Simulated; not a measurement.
## Carrier properties of ZrS$_{2}$ under load (space group P-3m1)

Data:

```yaml
crystal:
  lattice:
    - [3.61673, 0.00000, 0.00000]
    - [-1.80837, 3.13218, 0.00000]
    - [0.00000, 0.00000, 5.75006]
  atoms:
    - { symbol: Zr, position: [0.00000, 0.00000, 0.00000] }
    - { symbol: S, position: [0.66667, 0.33333, 0.74664] }
    - { symbol: S, position: [0.33333, 0.66667, 0.25336] }
```

Method: PBEsol+D3BJ with spin-orbit coupling, rigid bands (plane waves, PAW). Condition of this run: hydrostatic pressure -2 GPa (the target of the relaxation). How the cell was made: cell and atoms relaxed with PBEsol+d3bj, then loaded as said.

```json
{
  "band_gap": "0.61 eV",
  "electron conductivity mass (300 K, dilute)": "0.47 (x), 0.47 (y), 1.26 (z) mₑ",
  "hole conductivity mass (300 K, dilute)": "2.8 (x), 2.8 (y), 0.27 (z) mₑ",
  "effective density of states N_c (300 K)": "5.5e19 cm⁻³",
  "effective density of states N_v (300 K)": "6.9e19 cm⁻³",
  "density_of_states_mass_electrons": "1.69 mₑ",
  "density_of_states_mass_holes": "1.97 mₑ",
  "Seebeck coefficient, n-type 1e19 cm⁻³, 300 K": "-362 μV/K",
  "Seebeck coefficient, p-type 1e19 cm⁻³, 300 K": "372 μV/K",
  "best p-type power factor at 300 K for τ = 10 fs (best axis; densities from 1e16 to 1e21 cm⁻³ tried, whether or not they can be reached)": "20 μW/(cm·K²) at 1e20 cm⁻³"
}
```

Rigid bands; masses and Seebeck coefficients take one relaxation time τ for all states and one kind of carrier; polarons and phonon drag are left out. Geometry: cell and atoms relaxed with PBEsol+D3(BJ).

Computed structure with no diffraction record at hand here (it may be known, metastable or hypothetical): ZrS2 under load (space group P-3m1). PBEsol with a dispersion correction tends to overbind, so the cell can be several per cent short, in bad cases over ten, which usually narrows a gap: ZrS2 under load (space group P-3m1).
